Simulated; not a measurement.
## Response to strain in NaI

Base system: NaI in the rock salt structure (space group Fm-3m, No. 225; a = 6.402 Å). Axes: x, y, z lie along the cube axes.

Strains are applied to the cell and any free atomic positions relax; under biaxial strain the out-of-plane vector relaxes too.

The values are results of PBEsol, no spin-orbit coupling, not measurements.

| biaxial strain, plane normal [111], relaxed out of plane (%) | band gap (eV) |
|---|---|
| 0 | 3.60 |
| 0.42 | 3.56 |
| 0.83 | ? |
| 1.25 | 3.49 |
| 1.67 | 3.45 |
| 2.08 | 3.42 |
| 2.5 | 3.38 |

Question: Fit E_g = E₀ + Dε (ε in %) to the rows shown and predict the withheld row.

Answer: Least squares on the printed values gives E₀ = 3.60 eV, D = -87.1 meV per % of strain (largest residual 0.00 eV); this predicts 3.53 eV, and the run gives 3.52 eV, in agreement.

Spin-orbit coupling, missing from the scalar runs, can matter with I. Whether these cells are dynamically stable was not tested.
